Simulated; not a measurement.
The parent structure is ZrSe2 in the CdI2 type structure (space group P-3m1, No. 164; a = 3.735 Å, c = 6.032 Å; layered, stacked along the Cartesian z axis). Axes: x lies along a and z along c of the hexagonal cell.

All numbers come from Kohn–Sham DFT with the PBE-D3(BJ) functional, run with PAW and 420 eV plane waves, scalar-relativistic without spin-orbit coupling.

For the base:

- Pressure: 0.0 GPa
- Gap character: absent (a gap under 0.05 eV counts as none)

The change: uniaxial strain ε_zz = +3.00 %, all other strain components held at zero, atoms relaxed at fixed cell.

Problem. How does this affect the pressure and gap character?

Solution. The pressure (mean of the normal stresses, compression positive) goes from zero to -0.5 GPa; the gap character changes from absent to indirect, Γ → L. This is a widening, not a change of band edges: the unstrained cell already has a gap of 0.02 eV between the same two points, and the strain raises it to 0.12 eV.

Whether these cells are dynamically stable was not tested. All final runs are without spin polarisation. Gaps under 0.05 eV, about the width of the smearing, are classed as absent. PBE underestimates gaps: real ZrSe2 is a semiconductor with a clearly larger indirect gap, so the nearly closed gap of the unstrained cell comes from the functional.
